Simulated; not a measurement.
Consider Li2S in the anti-fluorite structure (space group Fm-3m, No. 225; a = 5.706 Å). Axes: x, y, z lie along the cube axes.

Method: PBE (plane waves to 420 eV, PAW, no SOC).

Before the change:

The valence-band top at Γ is 0.00, 0.00, 0.00 eV and the electron mass is 0.64 mₑ along k, 0.34 mₑ across (at X). The band gap is 3.39 eV. The smallest direct gap is 4.25 eV.

Modification: tensile biaxial strain of 2.50 % in the plane normal to [111], as in epitaxy on a mismatched substrate; the out-of-plane cell vector and the atoms relax.

Task: What happens to the valence-band top at Γ, electron mass, band gap and smallest direct gap?

Result: The valence-band top at Γ (three highest levels, from the VBM) goes from 0.00, 0.00, 0.00 eV to 0.00, -0.10, -0.10 eV; the electron mass changes from 0.64 mₑ along k, 0.34 mₑ across (at X) to 0.65 mₑ along k, 0.35 mₑ across (at X); the band gap falls by 0.05 eV to 3.34 eV; the smallest direct gap falls by 0.292 eV to 3.95 eV.

Masses are band curvatures over ±0.01 Å⁻¹ around the edge. Along k means along the line from Γ to the band edge. Whether these cells are dynamically stable was not tested.

The program is a quantum-chemistry and plane-wave code.
